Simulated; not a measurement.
CdS under load (space group P6_3mc), r2SCAN with spin-orbit coupling, rigid bands. Condition of this run: hydrostatic pressure of 4.8 GPa (compression positive) (the target of the relaxation). The wurtzite phase is kept here, though CdS turns to rock salt at a lower pressure. Band gap 1.84 eV, N_c = 1.81e18 cm⁻³ and N_v = 4.27e19 cm⁻³ at 300 K, conductivity masses along x (a = (4.03, 0.00, 0.00) Å; b = (-2.02, 3.49, 0.00) Å; c = (0.00, 0.00, 6.57) Å) of 0.185 mₑ (electrons) and 1.02 mₑ (holes). Take k_BT = 0.02585 eV.

What built-in voltage has an abrupt junction with N_A = 1e17 and N_D = 1e17 cm⁻³, all dopants ionised?

V_bi = E_g/e − (k_BT/e) ln(N_c N_v/(N_A N_D)) = 1.84 − 0.02585 × 8.95 = 1.61 V, for the computed gap.

A film of it is 5 nm thick, with its normal along the direction named. Estimate the confinement energies in an infinite well.

ħ²π²/(2m t²) = 0.376 eV·nm²/(m/mₑ × t²) gives 81.3 meV for electrons and 14.7 meV for holes, so the gap would widen to about 1.94 eV. Finite barriers and nonparabolic bands lower this, and with several valleys or bands the heaviest mass along the normal sets the lowest level, not this average.

Find the intrinsic carrier density and the intrinsic Fermi level.

n_i = √(N_c N_v) exp(−E_g/2k_BT) = 8.79e18 × exp(−35.59) = 3.1e3 cm⁻³. The level lies (k_BT/2) ln(N_v/N_c) = 41 meV from mid-gap (positive towards the conduction band). Each 0.1 eV added to the gap lowers n_i by a factor of 6.9.

Rigid bands with the computed gap; masses take one relaxation time for all states. Geometry: cell and atoms relaxed with PBEsol.
